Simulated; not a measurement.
## AlAs: 7 layers

Take AlAs in the zinc blende structure (space group F-43m, No. 216; a = 5.7281 Å) as the base. Axes: x, y, z lie along the cube axes.

Modification: a free-standing slab of 7 layers (14 atoms, 2 a layer) is cut normal to [110], with 15 Å of vacuum and the in-plane cell held at bulk.

Computed with Kohn–Sham DFT with the PBE functional, run with PAW and 420 eV plane waves, no SOC, earlier PAW set. Γ-centred 8×6×1 mesh, Fermi–Dirac width 0.05 eV, for the changed cell.

| quantity | base | changed | shift |
|---|---|---|---|
| layer's space group (with vacuum) | – | Pmm2 (No. 25) | – |
| shortest interatomic distance | 2.480 Å | 2.442 Å | -0.0387 Å |
| band gap | 1.50 eV | 0.88 eV | -0.627 eV |
| gap character | – | indirect, Γ → X | – |
| smallest direct gap | 1.78 eV | 1.43 eV | -0.35 eV |
| valence-band top at Γ (three highest levels, from the VBM) | 0.00, 0.00, 0.00 eV | 0.00, -0.12, -0.21 eV | – |
| excess energy per area of both faces (slab less bulk energy over the cell's area: twice a surface energy) | – | 1.42 J/m² | – |
| thickness between the outermost nuclei | – | 12.60 Å | – |
| change of the spacing d23 from its bulk value of 2.025 Å | – | +1.7 % | – |

Final structure:

```yaml
crystal:
  lattice:
    - [4.05039, 0.00000, 0.00000]
    - [0.00000, 5.72812, 0.00000]
    - [0.00000, 0.00000, 27.15117]
  atoms:
    - { symbol: As, position: [0.75000, 0.51524, 0.26794] }
    - { symbol: Al, position: [0.25000, 0.31190, 0.29450] }
    - { symbol: As, position: [0.25000, 0.98190, 0.35142] }
    - { symbol: Al, position: [0.75000, 0.73063, 0.34736] }
    - { symbol: As, position: [0.75000, 0.48905, 0.42453] }
    - { symbol: Al, position: [0.25000, 0.23649, 0.42602] }
    - { symbol: As, position: [0.25000, 0.98500, 0.50000] }
    - { symbol: Al, position: [0.75000, 0.73459, 0.50000] }
    - { symbol: As, position: [0.75000, 0.48905, 0.57547] }
    - { symbol: Al, position: [0.25000, 0.23649, 0.57398] }
    - { symbol: As, position: [0.25000, 0.98190, 0.64858] }
    - { symbol: Al, position: [0.75000, 0.73063, 0.65264] }
    - { symbol: As, position: [0.75000, 0.51524, 0.73206] }
    - { symbol: Al, position: [0.25000, 0.31190, 0.70550] }
```

The excess energy carries the mismatch between the slab's and the bulk's meshes. No phonon test of stability was made. Labels are those of the standard path for the cell's own space group.
